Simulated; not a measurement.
The reference is a 20-atom supercell of Al2O3 in the corundum structure (space group R-3c, No. 167) at its relaxed geometry.

```
CELL_PARAMETERS angstrom
      4.77316     0.00000     0.00000
      0.00000     5.51158     4.33779
      0.00000    -2.75579     4.33779
ATOMIC_POSITIONS crystal
  Al 0.00000 0.35203 0.70406
  Al 0.50000 0.85203 0.20406
  Al 0.00000 0.14797 0.29594
  Al 0.50000 0.64797 0.79594
  Al 0.00000 0.64797 0.29594
  Al 0.50000 0.14797 0.79594
  Al 0.00000 0.85203 0.70406
  Al 0.50000 0.35203 0.20406
  O  0.80585 0.75000 0.00000
  O  0.30585 0.25000 0.50000
  O  0.84707 0.40293 0.34707
  O  0.34707 0.90293 0.84707
  O  0.34707 0.59707 0.15293
  O  0.84707 0.09707 0.65293
  O  0.19415 0.25000 0.00000
  O  0.69415 0.75000 0.50000
  O  0.15293 0.59707 0.65293
  O  0.65293 0.09707 0.15293
  O  0.65293 0.40293 0.84707
  O  0.15293 0.90293 0.34707
```

Computed with PBEsol, scalar-relativistic without spin-orbit coupling, earlier PAW set.

One neutral defect a cell, atoms relaxed at fixed cell.

One change was made to it. Results:

The gap of the supercell shrinks by 0.87 eV, from 6.04 eV to 5.17 eV; the pressure goes from zero to -1.6 GPa; the total moment of the cell is 0.0 μB; the largest displacement of a host atom from its site in the perfect cell comes out as 0.28 Å.

**Question.** Which change produced these results?
A. Cr on a Al site, symmetric start
B. O on a Al site (antisite)
C. B on a Al site

**Answer.** C, B on a Al site. For comparison, the gap of the supercell in the other runs: O on a Al site (antisite) gives 0.21 eV; Cr on a Al site, symmetric start gives 2.44 eV.

The cell is small, so the values are those of an ordered compound at a high defect concentration; dilute-limit values will differ. The Cr cell started from the unshifted host sites; the others started slightly shaken. The seeded moment was not kept for B on a Al site, while O on a Al site (antisite) ends with 1.0 μB per cell. No Hubbard U is applied and the magnetic state is the run's own (Al7CrO12 and Al7O13 magnetic); small cells can't hold the antiferromagnetic order that many such compounds have, so gaps and moments can be off. Where the two band edges lie in opposite spin channels, the gap is a spin-flip gap.
